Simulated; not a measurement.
A relaxation of cell and atoms of AlRh (Pm-3m, 2 atoms in the cell) with the program.

Computed with LDA (PW92), default PAW files made with PBE (plane waves).

The change in words: atoms on their sites; basis.ecutwfc: 420 eV → 295 eV; relax: default → cell and atoms. Reference geometry:
```yaml
crystal:
  lattice:
    - [2.99221, 0.00000, 0.00000]
    - [0.00000, 2.99221, 0.00000]
    - [0.00000, 0.00000, 2.99221]
  atoms:
    - { symbol: Al, position: [0.00000, 0.00000, 0.01671] }
    - { symbol: Rh, position: [0.50000, 0.50000, 0.50000] }
```

Reference input (self-consistent single point, DFT, LDA (PW92), plane waves, default PAW files made with PBE): basis.ecutwfc = 420 eV; kpoints.mp_grid.grid = 11 11 11; hamiltonian.xc = lda; hamiltonian.pseudopotentials = {kind: paw} (the program's default PAW files); scf.occupations.method = gaussian; scf.occupations.width = 0.1 eV. This run's input differs from it in these lines:

Input:
```diff
@@ -7,6 +7,6 @@
   atoms:
-    - { symbol: Al, position_ang: [0.000000, 0.000000, 0.050000] }
+    - { symbol: Al, position_ang: [0.000000, 0.000000, 0.000000] }
     - { symbol: Rh, position_ang: [1.496104, 1.496104, 1.496104] }
 basis:
-  ecutwfc: 420.0 eV
+  ecutwfc: 295.0 eV
 kpoints:
@@ -18,2 +18,4 @@
   occupations: { method: gaussian, width: 0.1 eV }
+relax:
+  cell: {}
 output:
```

Output (repeated stretches shortened):

```
   [... SCF lines of the steps left out ...]
relax step   1: F+E_penalty+E_count = -6793.42069983 eV  Δ(F+E_penalty+E_count) = +0.000e0 eV  max|allowed force component| = 2.373e-29 eV/Å  Δτ_max = 0.0000 Å  P = -7.943 GPa  Ω = 26.790 Å³  (6 SCF iters, dr2 threshold 1.00e-7 eV, accepted)
relax step   2: F+E_penalty+E_count = -6793.54874923 eV  Δ(F+E_penalty+E_count) = -1.280e-1 eV  max|allowed force component| = 1.092e-28 eV/Å  Δτ_max = 0.0000 Å  P = +6.203 GPa  Ω = 25.548 Å³  energy of the carried Pulay correction = +1.200e-1 eV  [...]
   [... lines left out ...]
relax step  11: F+E_penalty+E_count = -6793.45310202 eV  Δ(F+E_penalty+E_count) = -9.439e-4 eV  max|allowed force component| = 9.217e-29 eV/Å  Δτ_max = 0.0000 Å  P = -0.005 GPa  Ω = 25.770 Å³  energy of the carried Pulay correction = +9.410e-4 eV  [...]
relax step  12: F+E_penalty+E_count = -6793.45310202 eV  Δ(F+E_penalty+E_count) = +0.000e0 eV  max|allowed force component| = 8.388e-29 eV/Å  Δτ_max = 0.0000 Å  P = -0.010 GPa  Ω = 25.770 Å³  stress off target by 9.57e-3 GPa  SCF on the basis [...]
basis re-selected at this cell: Δ(F+E_penalty+E_count) = +0.000e0 eV, ΔP = -0.004 GPa vs the last step
the relaxation is at rest under the 48 symmetry operations that the run kept from its start: a minimum is not shown …
Stability not checked: this state was not tested for a lower state beside it, because too few of the mixer's solves of this state at the end of the SCF gave a …
Free energy (F): -6793.453102 eV
Internal energy: -6793.450073 eV  (E = F + TS)
   [... lines left out ...]
Fermi energy:    17.425377 eV
   [... lines left out ...]
  cell:  # Å, volume = 25.7701 Å³
    - [2.953740000279931, 6.1268646355818934e-33, 1.925929944387236e-33]
    - [5.067603166168914e-33, 2.953740000279931, 0.0]
    - [2.0543252740130515e-33, -2.0061770254033706e-36, 2.953740000279931]
  atoms:
    - { symbol: Al, position: [-1.7163963539478095e-34, -8.581981769703103e-35, 4.290990884859372e-35] }
    - { symbol: Rh, position: [0.4999999999999999, 0.4999999999999999, 0.4999999999999999] }
```

The run converged.  The full log also holds: “iter 3 did not close the SCF: its close was put off for the readings that it lacked (scf_convergence_deferred on its scf_iter line)”. The full log also holds: “iter 4 did not close the SCF: its close was put off for the readings that it lacked (scf_convergence_deferred on its scf_iter line)”.

Summary of the result:
```
Property                                                                            Value
-----------------------------------------------  ----------------------------------------
Free energy E − TS (on the zero of these files)                             -6793.4531 eV
Fermi level (on the code's own zero)                                             17.43 eV
Pressure                                                                        -0.01 GPa
Final cell                                       a = b = c = 2.9537 Å, α = β = γ = 90.00°
Final volume per atom                                                            12.89 Å³
Relaxation steps                                                                       12
```

The starting cell comes from a database of computed structures (which also holds hypothetical and non-ambient phases and stackings), without a prior relaxation at this level. Its lattice was rescaled by up to half a per cent. Spin polarisation is off. The relaxation keeps the symmetry of its start, so its end need not be a minimum. The program's pressure includes its estimate of the finite-basis (Pulay) stress. Without the estimate this run gives -15.73 GPa. The cutoff lies below the one recommended for these files.
